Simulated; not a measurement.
# ZnTe with two functionals, tensor shear ε_xy = −1.56 %

The reference is ZnTe in the zinc blende structure (space group F-43m, No. 216; a = 6.1791 Å). Axes: x, y, z lie along the cube axes.

(Cell as relaxed with PBE.)

Levels (PAW): PBE (420 eV, no spin-orbit coupling); r2SCAN (500 eV, no spin-orbit coupling).

Each level relaxes its own structure.

| base | PBE | r2SCAN |
|---|---|---|
| volume per atom | 29.49 Å³ | 28.56 Å³ |
| lattice parameter a | 6.179 Å | 6.113 Å |
| band gap | 1.08 eV | 1.79 eV |

Modification: a pure shear with ε_xy = ε_yx = -0.0156, atoms relaxed at fixed cell.

| quantity | PBE | r2SCAN |
|---|---|---|
| valence-band top at Γ (three highest levels, from the VBM) | 0.00, -0.11, -0.18 eV | 0.00, -0.11, -0.20 eV |
| stress (xx, yy, zz, yz, xz, xy; compression positive) | (0.03, 0.03, 0.00, 0.00, 0.00, 0.93) GPa | (0.03, 0.03, 0.00, 0.00, 0.00, 1.05) GPa |
| energy relative to the base (free energy F) | +2.7 meV/atom | +2.9 meV/atom |

The two differ in detail. Neither level is exact; r2SCAN is the comparison here, not a measurement.

With Te present, leaving out spin-orbit coupling can change the band edges. The cells carry an imposed strain or load. Whether these cells are dynamically stable was not tested.
